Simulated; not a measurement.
## How the band gap of LaH3 (Fm-3m, No. 225; structure not from a measured cell) moves with the method

No measured value is used here.

```csv
level (code),value (eV)
LDA,0.00
PBEsol,0.00
r²SCAN+SOC,___
```

Task: Complete the blanks.

Result: 
- r²SCAN+SOC, value (eV): 0.02 (indirect)

Computed values are for a static lattice. Levels without +SOC have no spin–orbit coupling; where heavier elements are present it shifts gaps, mostly down, and can invert bands. A gap of zero means that the bands touch or overlap; how far they overlap is not shown.  Values are at the PBEsol cell. Cutoffs differ between the levels. The program's density-functional and Hartree–Fock values are scalar-relativistic unless marked +SOC, with PAW data made under PBE.
